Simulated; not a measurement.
```xyz
12
Lattice="3.2168 0.0000 0.0000 -1.6084 2.7858 0.0000 0.0000 0.0000 15.7476" Properties=species:S:1:pos:R:3 pbc="T T T"
Ga     0.0000     0.0000     0.0006
N      0.0000     0.0000     1.9708
Ga     0.0000     3.7144     2.6217
N      0.0000     3.7144     4.5937
Ga     0.0000     1.8572     5.2473
N      0.0000     1.8572     7.2189
Ga     0.0000     0.0000     7.8744
N      0.0000     0.0000     9.8446
Ga     0.0000     1.8572    10.4955
N      0.0000     1.8572    12.4675
Ga     0.0000     3.7144    13.1211
N      0.0000     3.7144    15.0927
```

Calculation: PBE (plane waves to 420 eV, PAW). Scalar-relativistic, without spin–orbit coupling; PBE gaps are too small against experiment. Its k-point mesh 9×9×2, Fermi–Dirac width 0.01 eV.

Q: Which polytype is this, and how does it compare with the cubic form?

A: GaN 6H (hcchcc), stacking ACBABC, hexagonality 33 %, space group P6_3mc (a stacking that need not occur in nature); -1.9 meV/atom against 3C, layer spacing over a = 0.8159 (ideal 0.8165), PBE gap 1.59 eV.
